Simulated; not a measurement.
The reference is Mg₂Ge in the anti-fluorite structure (space group Fm-3m, No. 225; a = 6.364 Å).

The change: every lattice vector is shortened by 1.42 %; the atoms relax in the strained cell.

Levels (PAW): PBEsol (420 eV, no spin-orbit coupling); HSE06 (420 eV, no spin-orbit coupling).

The geometry is relaxed with PBEsol.

| Quantity | Value |
|---|---|
| PBEsol band gap | zero |

Problem. How does going to HSE06 change the band gap?

Solution. The band gap changes from zero to 0.48 eV.

Single points use the geometry relaxed with PBEsol. HSE06 was sampled on its mesh, a few special points and the semilocal edge points, so its gap is an upper bound. No phonon test of stability was made. The final runs are not spin-polarised. Gaps under 0.05 eV, about the width of the smearing, are given as zero. A zero or small gap of Mg2Ge can be the functional's error rather than a property of the material.
